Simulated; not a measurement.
YN (Fm-3m): electron mass 0.216 mₑ, hole mass 0.507 mₑ, dielectric constants ε∞ = 9.57 and ε₀ = 77.0, effective LO phonon energy 68 meV (band masses from r2SCAN, rigid bands in cell and atoms relaxed with PBEsol; dielectric constants and zone-centre modes from r2SCAN on its own relaxed cell).

Problem. Estimate a shallow donor's binding energy, its radius and the Mott density in the hydrogenic model.

Solution. E_d = 13.606 eV × m/ε₀² = 0.496 meV and a = 0.0529 nm × ε₀/m = 18.9 nm; n^(1/3) a = 0.26 gives 2.6e15 cm⁻³. The orbit spans many cells, so the model is sensible.

Problem. Bracket the exciton binding energy.

Solution. The reduced mass is 0.151 mₑ, which gives 0.348 meV with ε₀ and 22.5 meV with ε∞. Both lie under the phonon energy, so the ions follow and the static value is the better guide.

Isotropic masses (harmonic means over directions) and a parabolic band; the masses carry the functional's gap error.
